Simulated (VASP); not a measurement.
**ZrO2: energy against the displacement of an atom**

ZrO2 (fluorite, Fm-3m, 10.843 Å³/atom and stress up to 0.24 GPa in the relaxed cell, cube axes along x, y and z) under a displacement u of the O atom at (3.801, 3.801, 3.801) Å, one of 3 atoms in the cell, and of all its periodic images, along (0, 0, 1). PBEsol in VASP (plane waves, PAW), 600 eV, 10×10×10 Γ-centred mesh, Gaussian smearing 0.05 eV; the cell and the other atoms are held.

Here q stands for square of the displacement and y for E less E0.

| square of the displacement (Å²) | E less E0 (meV/cell) |
|---|---|
| 0.0000 | 0.0 |
| 0.0004 | 2.1 |
| 0.0016 | 8.6 |
| 0.0049 | 26.4 |
| 0.0324 | ? |

Fit y against q with a straight line, and predict the withheld value at q = 0.0324.

Means: q 0.0017250, y 9.27. About the means, the sum of products is 0.079962 and the sum of squares of q is 1.4827e-5; the slope is their ratio. Least squares gives y = -0.03 + 5393·q. Residuals (row less fit): 0.03, -0.03, 0.00, 0.00; standard error 0.03 (degrees of freedom: 2). By symmetry the energy is the same for u and −u. Twice the slope is the force constant of this zone-centre displacement, about 10.8 eV/Å². At the withheld row, y = -0.03 + 5393 × 0.0324 = 174.70 meV/cell. The calculation gives 176.3 meV/cell, 1.60 meV/cell above the prediction (0.9 % of the range of y in the table). The row lies outside the fitted rows, so this is an extrapolation. The scatter of the fitted rows lies at the last printed digit.

A polynomial of degree 2 through the 6 other runs of the series gives 176.3 there, so most of the miss is curvature that the fit leaves out. ZrO2 is here the high-temperature cubic form, which is unstable at 0 K; the monoclinic form is the stable one. Rows are the converged runs of the series near zero and its far end, less any whose ions stayed unrelaxed beside relaxed ones; series whose fitted rows scatter by over a few per cent of the range, as at a crossing or softening among them, aren't shown in this form. Most that stay on the fit to the last digits aren't either.
